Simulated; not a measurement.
Partial pair distribution functions of a relaxed model of amorphous Si$_{24}$Ge$_{24}$, broadened by 0.06 Å; density 3.87 g/cm³. These are PBE, scalar-relativistic without spin-orbit coupling (plane waves to 420 eV, PAW) values and carry that method's errors.

Preparation: random packing, a CHGNet melt and quench, and a DFT relaxation. The hot cell started wider than the set density and was brought back towards it in steps. It is the lowest in DFT energy of 4 quenches. It is a model cell: composition and starting density were chosen by hand, and all elements were melted together. No dispersion term was used. A short ab initio anneal came between quench and relaxation. Its density started from a set value of 3.77 and ended at 3.87 g/cm³. The simulated quench (nominally 52 K/ps over its main leg) is rapid and tends to freeze in more defects than a deposited or slowly cooled glass has. Values belong to this one cell and scatter from quench to quench. Volume and shape were free in the relaxation. Stress components on the final sampling reach 0.6 GPa. On a 2×2×2 Γ-centred mesh force components of up to 0.29 eV/Å stay, since the relaxation ran on one k-point at (1/4, 1/4, 1/4).

```
r (Å)  g Si-Si  g Si-Ge  g Ge-Ge
-----  -------  -------  -------
2.10      0.00     0.00     0.00
2.20      0.25     0.01     0.00
2.30      3.84     0.55     0.02
2.40      5.69     4.44     0.41
2.50      2.16     4.77     2.11
2.60      0.66     1.31     3.31
2.70      0.49     0.58     2.52
2.80      0.18     0.21     0.83
2.90      0.01     0.13     0.90
3.00      0.13     0.13     0.70
3.10      0.30     0.22     0.67
3.20      0.26     0.37     0.41
3.30      0.39     0.33     0.80
3.40      0.53     0.49     1.35
3.50      0.69     0.74     1.03
3.60      1.60     1.11     1.37
3.70      1.80     1.06     1.36
3.80      1.92     1.64     1.19
3.90      1.65     1.55     1.11
4.00      1.57     1.75     1.04
4.10      1.48     1.74     0.89
4.20      1.07     1.70     1.25
4.30      0.82     1.42     1.50
4.40      0.92     1.12     1.31
4.50      0.88     0.92     0.99
4.60      0.78     0.71     0.92
4.70      0.63     0.72     0.90
4.80      0.59     0.73     1.01
4.90      0.55     0.75     0.80
```

Within 2.74 Å each Si has 2.17 Si neighbours on average.
